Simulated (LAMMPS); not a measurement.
Segregation of Ag to boundaries in Pd (fcc) at 0 K.

Model: classical force field (static), pair style eam, the elements' _u3.eam files (universal-3 set of Foiles, Baskes and Daw), run in LAMMPS. Negative energies mean that Ag prefers the boundary site to the bulk. "Binding sites" is the share of the sites tried near the boundary that bind Ag by more than about 0.05 eV, so weaker binding counts as 0 %.

```json
[
 {"boundary": "Σ11 symmetric tilt [1-10] (332)", "strongest binding": "-0.04 eV", "binding sites": "0 %", "boundary energy": "0.669 J/m²"},
 {"boundary": "Σ17 symmetric tilt [001] (410)", "strongest binding": "-0.06 eV", "binding sites": "7 %", "boundary energy": "0.877 J/m²"},
 {"boundary": "Σ17 symmetric tilt [1-10] (223)", "strongest binding": "0.00 eV", "binding sites": "0 %", "boundary energy": "0.559 J/m²"},
 {"boundary": "Σ21 symmetric tilt [111] (4-51)", "strongest binding": "-0.06 eV", "binding sites": "3 %", "boundary energy": "0.721 J/m²"},
 {"boundary": "Σ27 symmetric tilt [1-10] (552)", "strongest binding": "-0.03 eV", "binding sites": "0 %", "boundary energy": "0.797 J/m²"},
 {"boundary": "Σ3 symmetric tilt [1-10] (112)", "strongest binding": "-0.03 eV", "binding sites": "0 %", "boundary energy": "0.535 J/m²"},
 {"boundary": "Σ37 symmetric tilt [001] (610)", "strongest binding": "-0.09 eV", "binding sites": "13 %", "boundary energy": "0.792 J/m²"},
 {"boundary": "Σ39 symmetric tilt [111] (5-72)", "strongest binding": "-0.04 eV", "binding sites": "0 %", "boundary energy": "0.827 J/m²"},
 {"boundary": "Σ51 symmetric tilt [1-10] (772)", "strongest binding": "-0.07 eV", "binding sites": "8 %", "boundary energy": "0.661 J/m²"},
 {"boundary": "Σ65 symmetric tilt [001] (810)", "strongest binding": "-0.09 eV", "binding sites": "17 %", "boundary energy": "0.706 J/m²"},
 {"boundary": "Σ89 symmetric tilt [001] (850)", "strongest binding": "-0.06 eV", "binding sites": "7 %", "boundary energy": "0.789 J/m²"}
]
```

Caution (rows Σ27 symmetric tilt [1-10] (552); Σ51 symmetric tilt [1-10] (772)): the lowest energy was reached by under three starts, so a lower structure may have been missed.
